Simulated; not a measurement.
Worked example: self-consistent single point of H2 (P1, 4 atoms in the cell) in the unnamed code.

Computed with HSE06, default PAW files made with PBE (plane waves; the unnamed code).

```xyz
4
Lattice="2.6235 -2.5669 0.0000 2.6235 2.5669 0.0000 0.0000 0.0000 4.1418" Properties=species:S:1:pos:R:3 pbc="T T T"
H      2.6003    -2.3074     0.2689
H      2.6249     2.3092     3.8749
H      2.6409    -0.2396     2.3269
H      2.6277     0.2378     1.8129
```

Reference input (self-consistent single point, DFT, HSE06, plane waves, default PAW files made with PBE): basis.ecutwfc = 420 eV; kpoints.mp_grid.grid = 5 5 4; hamiltonian.xc = hse06; hamiltonian.pseudopotentials = {kind: paw} (the program's default PAW files); scf.occupations.method = fixed. This run's input differs from it in these lines:

Unnamed-code input:
```diff
@@ -11,3 +11,3 @@
 basis:
-  ecutwfc: 420.0 eV
+  ecutwfc: 485.0 eV
 kpoints:
```

Output (repeated stretches shortened):

```
   [... inner SCF lines left out ...]
SCF 1 stopped early in 2 iterations: F = -63.483644 eV  dr2 = 3.53e-5
Functional: x = pbe(κ = 0.804, μ = 0.2195149727645171) + 0.25 (exact − pbe) at short range (hse, ω = 0.20786987370883472 Å⁻¹), c = pbe(β = 0.06672455060314922); HSE06 as pw.x's `hse` composes it (authors' and Libxc's form: `xc: wpbeh`)
Exchange kernel: α = 0.2500, screened, ω = 0.2079 Å⁻¹, Wigner–Seitz truncation, v(0) = 1041.2927 eV·Å³, q-mesh 5×5×4, nearest image of the exchange supercell L = 16.57 Å, pair-density grid 18×18×20, without the augmentation charges, whose exchange [...]
SCF 2 stopped early in 4 iterations: F = -63.586740 eV  dr2 = 1.66e-7
hybrid outer 1: dexx = +4.490e-4 eV, tail = 9.40e-7 eV
Exchange kernel: α = 0.2500, screened, ω = 0.2079 Å⁻¹, Wigner–Seitz truncation, v(0) = 1041.2927 eV·Å³, q-mesh 5×5×4, nearest image of the exchange supercell L = 16.57 Å, pair-density grid 18×18×20, without the augmentation charges, whose exchange [...]
SCF 3 converged in 3 iterations: F = -63.586752 eV  dr2 = 1.17e-10
hybrid outer 2: dexx = +1.631e-8 eV, tail = 3.58e-10 eV, Δε = 4.00e-4 eV (about 8.08e-6 eV left of the loop's levels), ΔF = 7.57e-4 eV/Å (tail 6.52e-5)
hybrid SCF converged: 2 outer / 7 inner (+2 warm-up), last move |dexx| = 1.63e-8 eV, tail = 3.58e-10 eV
Stability not checked (fock_operator)
Free energy (F): -63.586752 eV
Frozen-core exchange: fock
Internal energy: -63.586752 eV  (E = F + TS)
E sigma→0 (E₀):  -63.586752 eV
Fermi energy:    -9.740033 eV
--- Forces (eV/Å), atoms counted from 1 ---
  atom   1  H      0.00112926    -0.00397806    -0.00148873
  atom   2  H      0.00016845     0.00386504     0.00131109
  atom   3  H      0.03363493    -1.22144858     1.31762862
  atom   4  H     -0.03493834     1.22155926    -1.31744951
--- Stress (GPa, compression-positive) ---
        0.091772      -0.045834       0.050417
       -0.045835       1.720440      -1.808763
        0.050417      -1.808762       2.054948
  P = ⅓ Tr σ = 1.2891 GPa (12.891 kbar)
  The stress holds the Pulay correction. Without it, at fixed plane waves, as pw.x and ABINIT print it: P = 1.2536 GPa
```

The run converged, with 9 iterations in all over 3 SCF loops. Against the reference run the free energy drops by 1.4 meV/atom, the pressure stays at 1.29 GPa, the largest force moves little (1.798 to 1.797 eV/Å) and the gap on the mesh moves little (11.097 to 11.096 eV).

The starting cell comes from a database of computed structures (which also holds hypothetical and non-ambient phases and stackings), without a prior relaxation at this level. Its atoms were displaced at random from the sites of space group no. 64. Forces in this geometry exceed 1 eV/Å. The unnamed code's pressure includes its estimate of the finite-basis (Pulay) stress.

Cost on one core of a shared machine: roughly 2 min.
